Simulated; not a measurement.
# Worked example: self-consistent single point of the (001) slab of Sr (cut from a parent of space group no. 225; 2 atoms in the cell) in the unnamed code

Computed with PBE (plane waves, PAW; the unnamed code).

This input was run:

Unnamed-code input:
```yaml
crystal:
  lattice:
    - [4.36695900, 0.00000000, 0.00000000]
    - [-4.36695900, 4.36695900, 0.00000000]
    - [0.00000000, 0.00000000, 15.03360000]
  atoms:
    - { symbol: Sr, position: [0.00000000, 0.00000000, 0.60089400] }
    - { symbol: Sr, position: [1.00000000, 0.50000000, 0.39910600] }
kpoints:
  mp_grid: { grid: [7, 7, 1] }
hamiltonian:
  xc: pbe
  pseudopotentials: { kind: paw }
scf:
  occupations: { method: methfessel_paxton, width: 0.05 eV }
output:
  forces: true
  eigenvalues: true
  stress: true
```

Output (repeated stretches shortened):

```
WARN basis.ecutwfc = 420 eV, the default
Pseudopotentials: kind: paw
Pseudopotential: Sr, paw, valence charge 10
Crystal: 2 atoms, lattice volume = 286.696 Å³
Basis set: ecut = 420 eV, 5603 PW (Γ), exchange–correlation on 60×90×216 points (8 copies of the dense FFT grid, shifted against one another)
Bands: 14, of which v1, the nominal top of the filled ones, is band 10 counted from 1 (9 counted from 0)
Symmetry: 16 space group operations
Space group: P4/nmm (ITA 129), of the structure as read, at distance tolerance 6.6e-5 Å
k-points: 10 of 49
Initial density: superposition of atomic densities (neutral atoms: chi_scale 0, normalization atom), corrected by the library's trained network
Initial wavefunctions: pseudopotential atomic-orbital guess
Eigensolver: davidson
Functional: x = pbe(κ = 0.804, μ = 0.2195149727645171), c = pbe(β = 0.06672455060314922)
SCF iter   1: F=—  HF=-7087.616344 eV  |F-HF|=—  |Δ(HF+E_count)|=         —  Δρ=1.00e-3  dr2=4.49e-3  ethr=1.77e-3  ⟨swp⟩=10.3  Hψ=1094  notcnv=0
all-band conjugate gradients solve this SCF's bands
preconditioner: auto → Resta (q_TF=auto, 1.750 Å⁻¹)
SCF iter   2: F=—  HF=-7087.618970 eV  |F-HF|=—  |Δ(HF+E_count)|=   2.63e-3  S|Δr|=    0.00e0  Δρ=5.88e-4  dr2=2.21e-3  ethr=2.25e-5  ⟨swp⟩=2.9  Hψ=329  notcnv=0
SCF iter   3: F=—  HF=-7087.620465 eV  |F-HF|=—  |Δ(HF+E_count)|=   1.50e-3  S|Δr|=    0.00e0  Δρ=2.64e-4  dr2=6.61e-4  ethr=1.11e-5  ⟨swp⟩=2.3  Hψ=254  notcnv=0
SCF iter   4: F=—  HF=-7087.620395 eV  |F-HF|=—  |Δ(HF+E_count)|=   7.03e-5  S|Δr|=    0.00e0  Δρ=1.27e-4  dr2=1.64e-4  ethr=3.31e-6  ⟨swp⟩=1.6  Hψ=167  notcnv=0
SCF iter   5: F=—  HF=-7087.620394 eV  |F-HF|=—  |Δ(HF+E_count)|=   6.88e-7  S|Δr|=    0.00e0  Δρ=6.05e-5  dr2=3.18e-5  ethr=8.20e-7  ⟨swp⟩=2.1  Hψ=220  notcnv=0
SCF iter   6: F=—  HF=-7087.620425 eV  |F-HF|=—  |Δ(HF+E_count)|=   3.09e-5  S|Δr|=    0.00e0  Δρ=1.62e-5  dr2=2.66e-6  ethr=1.59e-7  ⟨swp⟩=2.7  Hψ=220  notcnv=0
SCF iter   7: F=—  HF=-7087.620425 eV  |F-HF|=—  |Δ(HF+E_count)|=   1.05e-7  S|Δr|=    0.00e0  Δρ=4.37e-6  dr2=1.09e-7  ethr=1.33e-8  ⟨swp⟩=3.0  Hψ=226  notcnv=0
SCF iter   8: F=-7087.620425 eV  HF=-7087.620425 eV  |F-HF|=1.23e-8  |Δ(HF+E_count)|=   1.32e-7  S|Δr|=    0.00e0  Δρ=1.84e-6  dr2=1.73e-8  ethr=5.00e-10  ⟨swp⟩=7.2  Hψ=726  notcnv=0
SCF 1 converged in 8 iterations: F = -7087.620425 eV  dr2 = 1.73e-8
SCF converged after 8 iterations
Stability not checked (fill_not_monotonic)
Free energy (F): -7087.620425 eV
Harris-Foulkes:  -7087.620425 eV  (|F-HF|=1.23e-8)
Internal energy: -7087.622469 eV  (E = F + TS)
E sigma→0 (E₀):  -7087.620936 eV
Entropy (-TS):   0.002044 eV (1.022 meV/atom)
Fermi energy:    0.636254 eV
Step filling:    the computed levels leave a gap of 0.1232 eV = 2.5 smearing widths
--- Per-component energies (eV) ---
  E_band       = -369.147493
  E_kinetic    = 479.615167
  E_local      = -3484.572135  (includes V_loc(G=0)·N_el)
  E_nonlocal   = 405.912150
  E_hartree    = 1313.659066
  E_xc         = -340.593613
  E_vxc        = -316.009213  (∫ρ·V_xc dr)
  E_paw        = -5389.433702  (= ΣΔE_a)
  E_vpaw       = -81.414987  (= ΣTr[D̂ρ^β])
  E_aug_tail   = -0.000002  (compensation charges beyond the density's cutoff)
  E_ewald      = -72.209400
  E_smearing   = 0.002044  (= −TS)
  E_closure    = 0.000000  (closes the sum)
  Σ components = -7087.620425   (vs F -7087.620425, Δ=0.00e0)
--- Forces (eV/Å), atoms counted from 1 ---
  atom   1  Sr    -0.00000000     0.00000000    -0.23809366
  atom   2  Sr     0.00000000     0.00000000     0.23809366
  max |Σ_I F_I| component: 0.00e0 eV/Å
--- Stress (GPa, compression-positive) ---
       -0.552123      -0.000000       0.000000
       -0.000000      -0.552123       0.000000
        0.000000      -0.000000      -0.392286
  P = ⅓ Tr σ = -0.4988 GPa (-4.988 kbar)
  The stress holds the Pulay correction. Without it, at fixed plane waves, as pw.x and ABINIT print it: P = -0.4994 GPa
--- Band table (eV; the first three rows and the last of 10) ---
  k-point 0: bands = ["-36.4785", "-36.4714", "-18.5242", "-18.4514", "-18.3897", "-18.3897", "-18.3599", "-18.3599", "-2.3918", "-0.9737", "0.9071", "1.2069", "1.2937", "2.1237"]
  k-point 1: bands = ["-36.4775", "-36.4711", "-18.5205", "-18.4571", "-18.3995", "-18.3870", "-18.3749", "-18.3601", "-2.1948", "-0.7897", "0.9804", "1.1961", "1.3968", "2.1456"]
  k-point 2: bands = ["-36.4752", "-36.4707", "-18.5123", "-18.4750", "-18.4176", "-18.4074", "-18.3802", "-18.3615", "-1.6415", "-0.3084", "0.9383", "1.1381", "1.6975", "2.0604"]
  k-point 9: bands = ["-36.4690", "-36.4686", "-18.4808", "-18.4735", "-18.4641", "-18.4574", "-18.4186", "-18.4185", "0.2593", "0.5721", "1.1333", "1.1759", "1.8569", "2.2556"]
```

The run converged in 8 iterations.

The starting cell comes from a database of computed structures (which also holds hypothetical and non-ambient phases and stackings), without a prior relaxation at this level. The slab is cut from that crystal, and its faces are unrelaxed. Its lattice was rescaled in the plane by a random factor within 2.5 % of one.
